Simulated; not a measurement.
## KCrF$_{3}$ (space group P4/mmm, No. 123; ferromagnetic; a cell from a computed database, its experimental status unchecked)

```xyz
5
Lattice="4.0147 0.0000 0.0000 0.0000 4.0147 0.0000 0.0000 0.0000 4.5585" Properties=species:S:1:pos:R:3 pbc="T T T"
K      2.0073     2.0073     2.2793
Cr     0.0000     0.0000     0.0000
F      0.0000     0.0000     2.2793
F      0.0000     2.0073     0.0000
F      2.0073     0.0000     0.0000
```

Computed with PBEsol+U (U_eff on d states: Cr 3.70 eV) (plane waves to 420 eV, PAW, spin-orbit coupling left out). k-mesh 8×8×7 (Γ-centred); smearing 0.05 eV (Fermi–Dirac).

| Quantity | Result |
|---|---|
| Volume per atom | 14.69 Å³ |
| Density | 3.35 g/cm³ |
| Band gap | 0.76 eV, indirect, A → Γ |
| Magnetic state | ferromagnetic |
| Total energy | -1453.816 eV/atom (σ→0; compares only within this code and set-up) |

The magnetic state is the one reached from the starting moments; the real material's order can differ, and small cells can't hold many antiferromagnetic ones. Stability against distortions was not tested. The U values are a database's picks, fitted on other projectors than the ortho-atomic ones used here.

The program is a quantum-chemistry and plane-wave code.
